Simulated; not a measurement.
Surface: Si(100) 2x1 dimer surface, one row of 4 dimers, 5 layers, bottom layer H-capped and fixed, every top atom capped by H; cell 7.7 x 15.3 Å; two neighbouring H replaced by SH; about 5 Å thick over the host's atoms, 24 atoms held; the lower dihydride is canted and the layers over it are shifted sideways by a few tenths of an Å, alike in all states. Method: PBE-D3(BJ) (plane waves to 420 eV, PAW). Sampling: 2x1x1 k points. The slab states were run without spin polarisation. Slab thickness, cell and mesh are as stated and are not converged limits. Barriers come from a climbing-image nudged elastic band between relaxed ends, or a saddle search from its top (force threshold 0.05 eV/Å), without zero-point or thermal terms. The saddle order is not shown. The ends were relaxed from one prepared geometry each.

Structure at the top of the path for: H2S attacks the fragment of TMG (twice exchanged) and alkane forms, starting from the surface left by an earlier step (the surface fragment of TMG exchanges a second ligand with a neighbouring S-H group), after CH4 has left.

```
CELL_PARAMETERS angstrom
      7.66716     0.00000     0.00000
      0.00000    15.33432     0.00000
      0.00000     0.00000    28.00000
ATOMIC_POSITIONS crystal
  Si 0.21834 0.04119 0.27157
  Si 0.21924 0.29053 0.27131
  Si 0.53188 0.04116 0.27157
  Si 0.53152 0.29059 0.27138
  Si 0.13852 0.16589 0.22777
  Si 0.13717 0.41645 0.22899
  Si 0.61187 0.16589 0.22781
  Si 0.61343 0.41632 0.22890
  Si 0.37519 0.16067 0.17487
  Si 0.37514 0.41176 0.17596
  Si 0.87515 0.16516 0.18326
  Si 0.87533 0.41544 0.18356
  Si 0.37502 0.03479 0.12794
  Si 0.37502 0.28579 0.12840
  Si 0.87502 0.04036 0.13349
  Si 0.87505 0.29065 0.13354
  Si 0.12500 0.06250 0.08490
  Si 0.12500 0.31250 0.08490
  Si 0.62500 0.06250 0.08490
  Si 0.62500 0.31250 0.08490
  H  0.10931 0.02534 0.03571
  H  0.12448 0.15942 0.07770
  H  0.10930 0.27535 0.03571
  H  0.12444 0.40943 0.07773
  H  0.64066 0.02534 0.03572
  H  0.62555 0.15942 0.07771
  H  0.64067 0.27534 0.03571
  H  0.62563 0.40943 0.07773
  H  0.60215 0.04103 0.32164
  H  0.14804 0.04105 0.32164
  H  0.15336 0.28752 0.32169
  H  0.59778 0.28799 0.32175
  Si 0.21630 0.54268 0.27197
  Si 0.21834 0.79087 0.27198
  Si 0.53438 0.54273 0.27158
  Si 0.53191 0.79072 0.27190
  Si 0.13774 0.66693 0.22764
  Si 0.13856 0.91584 0.22828
  Si 0.61188 0.66700 0.22728
  Si 0.61157 0.91580 0.22828
  Si 0.37451 0.66084 0.17482
  Si 0.37504 0.91066 0.17523
  Si 0.87508 0.66585 0.18305
  Si 0.87506 0.91523 0.18361
  Si 0.37497 0.53506 0.12801
  Si 0.37492 0.78515 0.12791
  Si 0.87505 0.54080 0.13355
  Si 0.87506 0.79091 0.13337
  Si 0.12500 0.56250 0.08490
  Si 0.12500 0.81250 0.08490
  Si 0.62500 0.56250 0.08490
  Si 0.62500 0.81250 0.08490
  H  0.10931 0.52534 0.03571
  H  0.12448 0.65942 0.07770
  H  0.10930 0.77535 0.03571
  H  0.12444 0.90943 0.07773
  H  0.64066 0.52534 0.03572
  H  0.62555 0.65942 0.07771
  H  0.64067 0.77534 0.03571
  H  0.62563 0.90943 0.07773
  H  0.14699 0.78960 0.32185
  H  0.60374 0.78912 0.32171
  S  0.60278 0.55418 0.34597
  S  0.15141 0.55362 0.34661
  Ga 0.87659 0.51228 0.36150
  C  0.87923 0.37396 0.37631
  H  0.87473 0.36033 0.33765
  H  0.00083 0.34502 0.38950
  H  0.76454 0.34098 0.39134
  S  0.87454 0.52827 0.44874
  H  0.87457 0.43907 0.41561
  H  0.69789 0.52785 0.44947
```

| Property | Result |
|---|---|
| Forward barrier | 0.88 eV |
| Backward barrier | 1.60 eV |
| Path length | 7.35 Å |
| Band iterations | 12 |
| Movable images | 5 |
| Barrier without the D3 term at these geometries | 0.88 eV |
| Cost of this run | roughly 60 core-minutes |

Here TMG is trimethylgallium.
